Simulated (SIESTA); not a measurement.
Worked example: relaxation of the atoms of BaMg2Sb2 (P-3m1, lowered to P3m1 in the start by the displaced Ba atom; 5 atoms in the cell) in SIESTA.

Computed with LDA PW92, numerical atomic orbitals DZP, PseudoDojo LDA standard norm-conserving potentials (rewritten from UPF to PSML) (SIESTA 5.4.2).

The change in words: one atom moved by 0.15 angstrom; MD.TypeOfRun: default → FIRE; MD.Steps: default → 40; MD.MaxForceTol: default → 0.02 eV/Ang. Reference geometry:
```xyz
5
Lattice="4.7841 0.0000 0.0000 -2.3921 4.1432 0.0000 0.0000 0.0000 8.1813" Properties=species:S:1:pos:R:3 pbc="T T T"
Ba     0.0000     0.0000     0.0000
Mg     2.3921     1.3811     3.0816
Mg     0.0000     2.7621     5.0997
Sb     2.3921     1.3811     5.9765
Sb     0.0000     2.7621     2.2048
```

Reference input (self-consistent single point, DFT, LDA PW92, numerical atomic orbitals DZP, PseudoDojo LDA standard norm-conserving potentials (rewritten from UPF to PSML)): XC.functional = LDA; XC.authors = PW92; potentials = PseudoDojo LDA standard; PAO.BasisSize = DZP; PAO.EnergyShift = 0.01 Ry; MeshCutoff = 350 Ry; kgrid.MonkhorstPack = 6 6 3; OccupationFunction = FD; ElectronicTemperature = 10 K; MaxSCFIterations = 150; SCF.Mixer.Method = Broyden; SCF.Mixer.Weight = 0.1. This run's input differs from it in these lines:

```diff
@@ -19,3 +19,3 @@
 %block AtomicCoordinatesAndAtomicSpecies
-     0.000000000    0.000000000    0.000000000  1
+     0.000000000    0.000000000    0.150003805  1
      2.392074392    1.381062286    3.081561678  2
@@ -45,2 +45,5 @@
 Diag.ParallelOverK           true
+MD.TypeOfRun                 FIRE
+MD.Steps                     40
+MD.MaxForceTol               0.02 eV/Ang
 WriteForces                  true
```

Output, abridged:

```
        iscf     Eharris(eV)        E_KS(eV)     FreeEng(eV)     dDmax    Ef(eV) dHmax(eV)
   scf:    1    -8919.339438    -8923.630854    -8923.630854  1.688275 -3.829134  5.813938
   scf:    2    -8924.115564    -8923.884928    -8923.884928  0.018721 -4.146364  4.803012
   scf:    3    -8924.406879    -8924.244055    -8924.244055  0.069972 -2.896425  1.475426
   scf:    4    -8924.356722    -8924.317339    -8924.317339  0.046946 -3.455837  0.624000
   scf:    5    -8924.311393    -8924.316542    -8924.316542  0.011365 -3.691063  0.446355
   [... 3 lines left out ...]
   scf:    9    -8924.325797    -8924.325793    -8924.325793  0.000339 -3.789894  0.009862
   scf:   10    -8924.325801    -8924.325797    -8924.325797  0.000494 -3.790372  0.004479
   scf:   11    -8924.325799    -8924.325798    -8924.325798  0.000300 -3.790629  0.001202
   scf:   12    -8924.325799    -8924.325799    -8924.325799  0.000077 -3.790673  0.000392
SCF Convergence by DM+H criterion
max |DM_out - DM_in|         :     0.0000767094
max |H_out - H_in|      (eV) :     0.0003916792
SCF cycle converged after 12 iterations

Using DM_out to compute the final energy and forces

siesta: E_KS(eV) =            -8924.3258

siesta: E_KS - E_eggbox =     -8924.3258

siesta: Atomic forces (eV/Ang):
     1   -0.000003    0.000002   -0.860708
     2   -0.000021    0.000011    0.160343
     3    0.000021   -0.000011    0.269290
     4    0.000037   -0.000008    0.350762
     5   -0.000036    0.000007    0.079925
   Tot   -0.000003    0.000001   -0.000387
   Max    0.860708
   Res    0.254096    sqrt( Sum f_i^2 / 3N )
   Max    0.860708    constrained

Stress tensor Voigt[x,y,z,yz,xz,xy] (kbar):        7.22        7.22        4.42        0.00       -0.00       -0.00
   [... lines left out ...]
outcell: Cell volume (Ang**3)        :    162.1663
        iscf     Eharris(eV)        E_KS(eV)     FreeEng(eV)     dDmax    Ef(eV) dHmax(eV)
siesta: FreeEng =     -8924.395059
   [... lines left out ...]
siesta:     0.005929    0.000000   -0.000000
siesta:     0.000000    0.005929    0.000000
siesta:    -0.000000    0.000000    0.005888

siesta: Cell volume =        162.166282 Ang**3

siesta: Pressure (static):
siesta:                Solid            Molecule  Units
siesta:          -0.00006443         -0.00006349  Ry/Bohr**3
siesta:          -0.00591556         -0.00582947  eV/Ang**3
siesta:          -9.47777229         -9.33984668  kBar
```

The run converged. 

Summary of the result:
```
Property                                                 Result
------------------------------------------------  -------------
Free energy E − TS                                -8924.3951 eV
Top of the valence band (on the code's own zero)       -4.10 eV
Gap on the k-point mesh                                 1.34 eV
Pressure                                              -0.95 GPa
Largest force (vector length)                        0.015 eV/Å
Relaxation steps                                             10
```

The starting cell comes from a database of computed structures (which also holds hypothetical and non-ambient phases and stackings), without a prior relaxation at this level. Its lattice was rescaled by up to half a per cent. For this run, on top of that: one atom moved by 0.15 angstrom. Spin-orbit coupling is off. Values carry the incompleteness of an atom-centred basis. The basis of the alkali or alkaline-earth atoms may lack their empty d shell, which can raise the gap.

Cost on one core of a shared machine: roughly 4 min.
